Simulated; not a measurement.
Start of a relaxation of (GaAs)5/(InAs)9 zinc blende (001) superlattice on GaAs:

```xyz
28
Lattice="4.0642 0.0000 0.0000 0.0000 4.0642 0.0000 0.0000 0.0000 43.5535" Properties=species:S:1:pos:R:3 pbc="T T T"
Ga     0.0000     0.0000     0.0000
As     2.0321     0.0000     1.4354
Ga     2.0321     2.0321     2.8709
As     0.0000     2.0321     4.3063
Ga     0.0000     0.0000     5.7418
As     2.0321     0.0000     7.1772
Ga     2.0321     2.0321     8.6126
As     0.0000     2.0321    10.0481
Ga     0.0000     0.0000    11.4835
As     2.0321     0.0000    12.9190
In     2.0321     2.0321    14.5411
As     0.0000     2.0321    16.1633
In     0.0000     0.0000    17.7855
As     2.0321     0.0000    19.4077
In     2.0321     2.0321    21.0298
As     0.0000     2.0321    22.6520
In     0.0000     0.0000    24.2742
As     2.0321     0.0000    25.8963
In     2.0321     2.0321    27.5185
As     0.0000     2.0321    29.1407
In     0.0000     0.0000    30.7629
As     2.0321     0.0000    32.3850
In     2.0321     2.0321    34.0072
As     0.0000     2.0321    35.6294
In     0.0000     0.0000    37.2516
As     2.0321     0.0000    38.8737
In     2.0321     2.0321    40.4959
As     0.0000     2.0321    42.1181
```

Level of theory: PBE (plane waves to 420 eV, PAW). No spin–orbit coupling. Its k-point mesh 8×8×1, Fermi–Dirac width 0.01 eV.

Held fixed: cell quantities a, b, angles; free forces relaxed under 0.02 eV/Å.

Question: What does it relax into, and how much energy is released?

Answer: The energy falls by 0.087 eV, and the end has space group P-4m2, which the start had and the run cannot lower.

```xyz
28
Lattice="4.0642 0.0000 0.0000 0.0000 4.0642 0.0000 0.0000 0.0000 44.2246" Properties=species:S:1:pos:R:3 pbc="T T T"
Ga     0.0000     0.0000     0.0814
As     2.0321     0.0000     1.5207
Ga     2.0321     2.0321     2.9578
As     0.0000     2.0321     4.3942
Ga     0.0000     0.0000     5.8302
As     2.0321     0.0000     7.2662
Ga     2.0321     2.0321     8.7026
As     0.0000     2.0321    10.1398
Ga     0.0000     0.0000    11.5791
As     2.0321     0.0000    13.0030
In     2.0321     2.0321    14.6733
As     0.0000     2.0321    16.3301
In     0.0000     0.0000    17.9881
As     2.0321     0.0000    19.6476
In     2.0321     2.0321    21.3063
As     0.0000     2.0321    22.9658
In     0.0000     0.0000    24.6245
As     2.0321     0.0000    26.2836
In     2.0321     2.0321    27.9425
As     0.0000     2.0321    29.6014
In     0.0000     0.0000    31.2606
As     2.0321     0.0000    32.9193
In     2.0321     2.0321    34.5787
As     0.0000     2.0321    36.2374
In     0.0000     0.0000    37.8969
As     2.0321     0.0000    39.5549
In     2.0321     2.0321    41.2118
As     0.0000     2.0321    42.8821
```
